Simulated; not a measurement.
rock salt KF, (001) cell, strained to LiBr (held in plane at the lattice of LiBr): strain +1.66 and +1.66 % in plane, -0.79 % along the normal after relaxing.

```xyz
4
Lattice="3.8962 0.0000 0.0000 0.0000 3.8962 0.0000 0.0000 0.0000 5.3773" Properties=species:S:1:pos:R:3 pbc="T T T"
K      0.0000     0.0000     0.0000
F      1.9481     1.9481     0.0000
K      1.9481     1.9481     2.6887
F      0.0000     0.0000     2.6887
```

Methods: PBE (plane waves to 420 eV, PAW); r2SCAN (plane waves to 500 eV, PAW); PBE with spin-orbit coupling (plane waves to 420 eV, PAW); HSE06 (plane waves to 420 eV, PAW); HSE06 with spin-orbit coupling (plane waves to 420 eV, PAW). Geometries and values that name no level are of the first. Values not marked SOC have no spin–orbit coupling; PBE gaps are too small against experiment. Its k-point mesh 8×8×6, Fermi–Dirac width 0.01 eV. HSE06 ran on meshes of its own (5×5×4, 4×4×3); its edges and gaps are taken over the mesh and over extra points off it, mostly where PBE has its edges.

All levels ran on one geometry.

```
level       mesh    gap (eV)  valence edge over the mean potential (eV)  conduction edge (eV)
---------  -----  ----------  -----------------------------------------  --------------------
PBE        8×8×6        5.82                                      -1.61                  4.21
r2SCAN     8×8×6        6.46                                      -2.15                  4.31
HSE06      5×5×4  (withheld)                                 (withheld)            (withheld)
PBE+SOC    8×8×6        5.80                                      -1.60                  4.21
HSE06+SOC  4×4×3  (withheld)                                 (withheld)            (withheld)
```

Problem. What belongs in the gaps?

Solution. 
- HSE06, gap (eV): 7.79
- HSE06, valence edge over the mean potential (eV): -3.19
- HSE06, conduction edge (eV): 4.60
- HSE06+SOC, gap (eV): 7.77
- HSE06+SOC, valence edge over the mean potential (eV): -3.17
- HSE06+SOC, conduction edge (eV): 4.60
